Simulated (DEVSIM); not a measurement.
# abrupt In0.49Ga0.51P p-n junction

Device: abrupt In0.49Ga0.51P p-n junction, at 400 K.

| layer (left to right) | material | thickness (μm) | Nd (cm⁻³) | Na (cm⁻³) | τn (s) | τp (s) |
|---|---|---|---|---|---|---|
| 1 | In0.49Ga0.51P | 6.90 | - | 9.9e15 | 3.6e-9 | 3.6e-9 |
| 2 | In0.49Ga0.51P | 2.30 | 4.2e16 | - | 3.6e-9 | 3.6e-9 |

Left contact: ohmic. Right contact: ohmic. Voltage is applied to the left contact. Recombination: SRH at mid-gap, Auger. Mobility is constant in doping.

This is a model device: material constants are rounded textbook-type values typed into the input, and sizes, dopings and lifetimes were drawn at random. Values at 300 K; Nc and Nv go as T^1.5, mobilities as T to minus their exponent, the gap by Varshni's rule with the affinity fixed.

| parameter | In0.49Ga0.51P |
|---|---|
| gap (eV) | 1.89 |
| affinity (eV) | 4 |
| permittivity | 11.8 |
| Nc (cm⁻³) | 9e17 |
| Nv (cm⁻³) | 1.3e19 |
| μn (cm²/Vs) | 1500 |
| μp (cm²/Vs) | 80 |
| T exponent of μn | 1.66 |
| T exponent of μp | 2 |
| Cn (cm⁶/s) | 3e-30 |
| Cp (cm⁶/s) | 3e-30 |
| Varshni α (eV/K) | 0.0005 |
| Varshni β (K) | 250 |

Simulated with DEVSIM: 1D drift-diffusion, Boltzmann statistics, complete ionisation; no tunnelling, impact ionisation, image-force lowering or self-heating.

The potential step across the device at zero bias is 1.466 V, the largest field in the device at zero bias is 59000 V/cm and the dark forward voltage at 1 A/cm² is 1.241 V. The dark forward voltage at 100 A/cm² comes out as 1.613 V.

Dark forward current:

(V (V), J (A/cm²)): (0.05, 7.9e-10); (0.15, 5.5e-9); (0.30, 5.6e-8); (0.40, 2.5e-7); (0.55, 2.4e-6); (0.65, 1.1e-5); (0.80, 0.00011); (0.90, 0.00058); (1.00, 0.0035); (1.15, 0.10); (1.25, 1.3); (1.40, 17); (1.50, 45); (1.60, 93); (1.75, 210); (1.85, 320); (2.00, 540); (2.10, 720); (2.25, 1100); (2.35, 1300)

Dark reverse current:

```
V (V)   J (A/cm²)
------  ---------
-0.40     -2.3e-9
-1.00     -4.8e-9
-2.00     -8.0e-9
-3.00     -1.1e-8
-4.00     -1.3e-8
-6.00     -1.7e-8
-8.00     -2.1e-8
-10.00    -2.4e-8
-13.00    -2.9e-8
-16.00    -3.3e-8
-20.00    -3.8e-8
```
